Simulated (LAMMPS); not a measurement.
LAMMPS 22 Jul 2025, classical MD, EAM (Cu_mishin1.eam.alloy): Cu, 32000 atoms.

```yaml
task: MD, nve
potential: EAM, Cu_mishin1.eam.alloy
copies_of_the_repeat_unit: 20×20×20
shape (slab and sphere leave vacuum in the box): bulk
temperature: 800 K
steps: 2000
timestep: 2 fs
neighbor_skin: 2 Å
neigh_modify: every 1 delay 0 check yes
thermo: 100
"-sf": omp
newton: on (default)
atom_modify sort (bins of 2 Å where set): 1000 (default)
comm_style: brick (default)
box: 72.3 × 72.3 × 72.3 Å
start: generated fcc lattice, warmed in an untimed run
compared_values: energy and forces of the first step, drift over the run
```

Machine: one whole node, Arm Neoverse V2, 96 cores on 1 socket, no SMT, 1 L3 cache group; 94 cores' worth of CPU time may be used.

Run on 1 rank × 32 threads, it takes 4.0 s from launch to exit:

```bash
# ahead of the timed run: OMP_NUM_THREADS=1 mpirun -np 48 lmp -in in.warm -log none -nocite
OMP_NUM_THREADS=32 mpirun -np 1 lmp -sf omp -pk omp 32 -in in.lmp -log log.lammps -nocite
```

From its output:

```
  using 32 OpenMP thread(s) per MPI task
  1 by 1 by 1 MPI processor grid
  32000 atoms
  master list distance cutoff = 7.50679
  ghost atom cutoff = 7.50679
Per MPI rank memory allocation (min/avg/max) = 86.38 | 86.38 | 86.38 Mbytes
3161.7% CPU use with 1 MPI tasks x 32 OpenMP threads
...
Loop time of 3.87201 on 32 procs for 2000 steps with 32000 atoms

Performance: 89.256 ns/day, 0.269 hours/ns, 516.528 timesteps/s, 16.529 Matom-step/s
3161.7% CPU use with 1 MPI tasks x 32 OpenMP threads

MPI task timing breakdown:
Section |  min time  |  avg time  |  max time  |%varavg| %total
---------------------------------------------------------------
Pair    | 3.0572     | 3.0572     | 3.0572     |   0.0 | 78.96
Neigh   | 0.094275   | 0.094275   | 0.094275   |   0.0 |  2.43
Comm    | 0.26044    | 0.26044    | 0.26044    |   0.0 |  6.73
Output  | 0.0031422  | 0.0031422  | 0.0031422  |   0.0 |  0.08
Modify  | 0.35484    | 0.35484    | 0.35484    |   0.0 |  9.16
Other   |            | 0.1021     |            |       |  2.64

Nlocal:          32000 ave       32000 max       32000 min
Histogram: 1 0 0 0 0 0 0 0 0 0
Nghost:          26658 ave       26658 max       26658 min
Histogram: 1 0 0 0 0 0 0 0 0 0
Neighs:    2.33804e+06 ave 2.33804e+06 max 2.33804e+06 min
Histogram: 1 0 0 0 0 0 0 0 0 0

Total # of neighbors = 2338042
Ave neighs/atom = 73.063812
Neighbor list builds = 42
Dangerous builds = 0
```

Each time is the median wall time of two to five repeats, run one at a time on the otherwise empty machine; start-up is included. Processes are pinned to neighbouring cores unless said otherwise. The times hold for this build (PyPI wheel: MPICH, OPENMP and OPT packages). Scratch files lie in a memory file system. A preparatory run goes ahead and isn't timed.

Q: Read the timing block: which change would cut the largest part, on the same cores and with the result kept within 1.0 meV/atom in energy, 10 meV/Å in forces on 48 atoms, 0.20 meV an atom in drift of the total energy?

A: The largest part is pair forces (Pair), 78.96 % of the loop time. One change that relieves it (others may too): going from 1 rank × 32 threads to 32 ranks with the omp suffix kept, one of the fastest among the values tried that keep the result: 4.0 s to 2.9 s (1.4× as fast). The largest move is in pair forces (Pair): 3.1 s to 2.4 s. As resolved by the program: grid of ranks 1 by 1 by 1 against 2 by 4 by 4. These two results differ by: energy equal as printed, forces on 48 atoms equal as printed, drift of the total energy equal as printed. Others tried: 16 ranks × 2 threads, suffix = omp (3.0 s); 8 ranks × 4 threads, suffix = omp (3.1 s); 32 ranks without the omp suffix (3.1 s); 4 ranks × 8 threads, suffix = omp (3.3 s).
